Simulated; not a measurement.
**B2H6 on monolayer graphene**

The slab is monolayer graphene, 5x5 cell, one far atom fixed; cell 12.3 x 12.3 Å at 60°; in-plane lattice constant set by hand. Computed with PBE-D3(BJ) (plane waves to 420 eV, PAW). k mesh 3 x 3 x 1. The slab states were run without spin polarisation. Cell and mesh are as stated and are not converged limits. Each barrier is the saddle point's height over the relaxed start (climbing-image NEB, finished by a saddle search where needed); no vibrational corrections are included. A partial Hessian shows a single imaginary mode at the top of path 1 and none at the top of path 2, which is therefore not shown to be a saddle point. The ends were relaxed from one prepared geometry each.

1. B2H6 dissociates at its B-H bond, H on C and B on C (ending with C(24)-B(a0), C(25)-H(a4)): barrier 2.82 eV forward and 0.70 eV back, reaction energy +2.12 eV. The reagent first adsorbs with -0.25 eV.
2. B2H6 dissociates at its B-H bond, H on C and B on C (ending with C(15)-B(a0), C(25)-H(a4)): the path holds the step and a further gradual relaxation: its top lies 3.21 eV over the relaxed start, the energy is near +0.02 eV before the rise and +3.04 eV after the fall, and the fully relaxed end lies at +2.94 eV. At this top the B-H bond is already broken (2.72 Å) and the H sits on its C, so 3.21 eV is the highest point found on the path, not an established barrier for breaking the bond. B and H end on the same sublattice of graphene, where a spin-polarised state can lie lower, so the energies near this end may be too high.

A negative sign marks an exothermic change. Adsorption energies are against the free molecule and the surface state that the step starts from.
